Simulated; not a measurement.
Starting structure for CO on the 1x1 (100) surface of monoclinic ZrO2 (cut with top plane 2 O), one in a 1x1 cell, started at the site 'bridge O-O (span 5.2 Å)'.

Host crystal: monoclinic ZrO2, with a band gap (PBE, scalar-relativistic without spin-orbit coupling).

```yaml
crystal:
  lattice:
    - [5.24177, 0.00000, 0.00000]
    - [0.00000, 5.37884, 0.00000]
    - [0.00000, 0.00000, 29.00000]
  atoms:
    - { symbol: O, position: [0.19624, 0.87249, 0.33776] }
    - { symbol: O, position: [0.30376, 0.37249, 0.33776] }
    - { symbol: Zr, position: [0.07348, 0.16444, 0.37438] }
    - { symbol: Zr, position: [0.42652, 0.66444, 0.37438] }
    - { symbol: O, position: [0.74107, 0.90195, 0.40069] }
    - { symbol: O, position: [0.75893, 0.40195, 0.40069] }
    - { symbol: O, position: [0.24260, 0.43749, 0.42438] }
    - { symbol: O, position: [0.25740, 0.93749, 0.42438] }
    - { symbol: Zr, position: [0.55443, 0.17422, 0.45111] }
    - { symbol: Zr, position: [0.94557, 0.67422, 0.45111] }
    - { symbol: O, position: [0.66766, 0.50149, 0.48762] }
    - { symbol: O, position: [0.83234, 0.00149, 0.48762] }
    - { symbol: O, position: [0.16766, 0.67438, 0.51238] }
    - { symbol: O, position: [0.33234, 0.17438, 0.51238] }
    - { symbol: Zr, position: [0.05443, 0.00165, 0.54889] }
    - { symbol: Zr, position: [0.44557, 0.50165, 0.54889] }
    - { symbol: O, position: [0.74260, 0.73839, 0.57562] }
    - { symbol: O, position: [0.75740, 0.23839, 0.57562] }
    - { symbol: O, position: [0.24107, 0.27393, 0.59931] }
    - { symbol: O, position: [0.25893, 0.77393, 0.59931] }
    - { symbol: Zr, position: [0.57348, 0.01144, 0.62562] }
    - { symbol: Zr, position: [0.92652, 0.51144, 0.62562] }
    - { symbol: O, position: [0.69624, 0.30339, 0.66224] }
    - { symbol: O, position: [0.80376, 0.80339, 0.66224] }
    - { symbol: C, position: [0.19624, 0.30339, 0.71396] }
    - { symbol: O, position: [0.19624, 0.30339, 0.75362] }
```

Calculation: PBE (plane waves to 420 eV, PAW).

Set-up: 26 atoms, 9.4 Å thick at the start under the adsorbate (thin: gaps and levels are the slab's own); mesh 4x4x1; 0.01 eV smearing; dipole correction on; 12 atoms held, the rest relaxed; no symmetry held; no spin, no spin-orbit, no U, no dispersion correction. Held atoms (counted from 1): 1, 2, 3, 4, 5, 6, 7, 8, 9, 10, 11, 12.

**Question.** Which atoms move most when this structure relaxes, how far, and what energy is gained?

**Answer.** the energy falls by 0.28 eV. At the end it is bonded to Zr. In PBE it is, or lies within 0.03 eV of, the lowest of the starts that converged. Moves over a fifth of the largest (Å, atoms counted from 1):

```json
[
 {"atom": "O26", "Δx": "0.21", "Δy": "0.95", "Δz": "-0.37"},
 {"atom": "C25", "Δx": "-0.11", "Δy": "0.96", "Δz": "-0.30"}
]
```

Path of the relaxation:

| step | E − E_final (eV) | largest force component (eV/Å) |
|---|---|---|
| 1 | 0.284 | 1.832 |
| 3 | 0.214 | 3.975 |
| 5 | 0.055 | 1.157 |
| 7 | 0.017 | 0.190 |
| 10 | 0.005 | 0.047 |
| 12 | 0.002 | 0.451 |
| 14 | 0.000 | 0.037 |
| 16 | 0.000 | 0.019 |
